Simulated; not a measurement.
**KF: biaxial strain +1.67 %, plane normal [111], relaxed out of plane**

Consider KF in the rock salt structure (space group Fm-3m, No. 225; a = 5.421 Å). Axes: x, y, z lie along the cube axes.

The change: biaxial strain +1.67 %, plane normal [111], relaxed out of plane (Cartesian); in-plane vectors clamped, the third vector and the atoms free.

Calculations: PBE, PAW, 420 eV (no spin-orbit coupling). k-mesh 11×11×11 (Γ-centred); smearing 0.05 eV (Fermi–Dirac).

```tsv
quantity	base	changed	shift
volume per atom	19.91 Å³	20.29 Å³	+0.38 Å³
space group	Fm-3m (No. 225)	R-3m (No. 166)	–
shortest interatomic distance	2.710 Å	2.728 Å	+0.018 Å
energy relative to the base (free energy F)	0 meV/atom	+1.7 meV/atom	+1.7 meV/atom
pressure (mean of the normal stresses, compression positive)	0.00 GPa	-0.54 GPa	-0.54 GPa
band gap (an upper bound: an edge found on the path is not a true extremum; the changed cell)	5.96 eV	5.84 eV	-0.12 eV
out-of-plane strain	–	-1.41 %	–
ratio −ε⊥/ε∥	–	0.84	–
mean in-plane stress (compression positive)	–	-0.8 GPa	–
```

Final structure (turned so that z lies along the plane normal):

```
CELL_PARAMETERS angstrom
      3.89706     0.00000     0.00000
      1.94853     3.37495     0.00000
      1.94853    -1.12498     3.08565
ATOMIC_POSITIONS crystal
  K  0.00000 0.00000 0.00000
  F  0.00000 0.50000 0.50000
```

Stability against distortions was not tested.
